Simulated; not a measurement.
Band offsets of CdSe less MgTe at a (111) junction, both in the zinc blende type (MgTe and CdSe held in this type, which need not be the stable form) on the lattice of MgTe, plain interfaces, from a 4/5 superlattice relaxed at PBE. Every level ran on that geometry; hybrids on a coarser mesh for the bulk cells.

Methods: PBE (plane waves to 420 eV, PAW); HSE06 (plane waves to 420 eV, PAW); HSE06 with spin-orbit coupling (plane waves to 420 eV, PAW). Geometries and values that name no level are of the first. Values not marked SOC have no spin–orbit coupling. PBE's k-point mesh is 6×6×1 for the superlattice and 9×9×3 for the bulk cells, Fermi–Dirac width 0.01 eV. HSE06 ran on meshes of its own (6×6×2 for the bulk cells, 6×6×1 for the superlattice); its edges and gaps are taken over the mesh and over extra points off it, mostly where PBE has its edges.

```
level                     valence offset (eV)  conduction offset (eV)  alignment
------------------------  -------------------  ----------------------  ---------
PBE                                     +0.13                   -1.88          –
HSE06 edges, PBE line-up                    ?                       ?          –
HSE06                                       ?                       ?          –
HSE06+SOC                                   ?                       ?          –
```

**Question.** Complete the blanks.

**Answer.** 
- HSE06 edges, PBE line-up, valence offset (eV): +0.12
- HSE06 edges, PBE line-up, conduction offset (eV): -1.96
- HSE06, valence offset (eV): +0.04
- HSE06, conduction offset (eV): -2.04
- HSE06+SOC, valence offset (eV): -0.14
- HSE06+SOC, conduction offset (eV): -2.03

Against the last row, PBE's valence offset differs by +0.27 eV and its conduction offset by +0.15 eV (PBE less that row).
